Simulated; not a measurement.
# Rh-slab (√7×√7) on MoTe2 (2×2), started at parallel, shifted by (1/3,2/3) (MoTe2 trigonal-prismatic (1H); layers strained to one cell); the local minimum reached from a spacing of 2.9 Å, and another start can end elsewhere

Level of theory: PBE+D3(BJ) (plane waves to 420 eV, PAW). Spin–orbit coupling is left out; the runs are not spin-polarised; with elements this heavy it can move edges by tenths of an eV. Its k-point mesh 6×6×1, Fermi–Dirac width 0.05 eV. A dipole correction is on.

```
Property                                                                                                                                                                  Result
----------------------------------------------------------------------------------  --------------------------------------------------------------------------------------------
gap between facing atomic planes                                                                                                                                          2.34 Å
step of the vacuum level across the stack (top less bottom)                                                                                                             +0.93 eV
in-plane strain of Rh-slab against the same thin slab relaxed alone                                                                                                       -0.4 %
interaction energy of the frozen layers                                                                                                                            -134.2 meV/Å²
interaction energy without the D3 term at this geometry                                                                                                             -54.6 meV/Å²
work functions of the lower and upper faces                                                                                                                     4.25 and 5.17 eV
estimate of the barrier from a rigid shift of the sheet's edges                     withheld, since binding this strong or this close can mix the sheet's bands with the metal's
work function of the free Rh-slab face                                                                                                                                   5.21 eV
electron barrier by the Schottky–Mott rule, from the layers frozen as in the stack                                                                                       1.48 eV
```

```
CELL_PARAMETERS angstrom
      7.00722     0.00000     0.00000
     -3.50361     6.06843     0.00000
      0.00000     0.00000    31.08400
ATOMIC_POSITIONS crystal
  Te 0.33487 0.16710 0.29957
  Te 0.33333 0.66667 0.30120
  Te 0.83290 0.16777 0.29957
  Te 0.83223 0.66513 0.29957
  Mo 0.16244 0.32451 0.35836
  Mo 0.16208 0.83756 0.35836
  Mo 0.66667 0.33333 0.35857
  Mo 0.67549 0.83792 0.35836
  Te 0.33530 0.16501 0.41848
  Te 0.33333 0.66667 0.41279
  Te 0.83499 0.17029 0.41848
  Te 0.82971 0.66470 0.41848
  Rh 0.19172 0.23791 0.49450
  Rh 0.33333 0.66667 0.49392
  Rh 0.47471 0.09397 0.49413
  Rh 0.61926 0.52529 0.49413
  Rh 0.76209 0.95381 0.49450
  Rh 0.90603 0.38074 0.49413
  Rh 0.04619 0.80828 0.49450
  Rh 0.38240 0.47627 0.56520
  Rh 0.52373 0.90613 0.56520
  Rh 0.66667 0.33333 0.56573
  Rh 0.80867 0.76304 0.56549
  Rh 0.95437 0.19133 0.56549
  Rh 0.09387 0.61760 0.56520
  Rh 0.23696 0.04563 0.56549
  Rh 0.42857 0.28571 0.63585
  Rh 0.57143 0.71429 0.63539
  Rh 0.71429 0.14286 0.63585
  Rh 0.85714 0.57143 0.63585
  Rh 0.00000 0.00000 0.63557
  Rh 0.14286 0.42857 0.63539
  Rh 0.28571 0.85714 0.63539
  Rh 0.19048 0.23810 0.70593
  Rh 0.33333 0.66667 0.70553
  Rh 0.47619 0.09524 0.70600
  Rh 0.61905 0.52381 0.70600
  Rh 0.76190 0.95238 0.70593
  Rh 0.90476 0.38095 0.70600
  Rh 0.04762 0.80952 0.70593
```
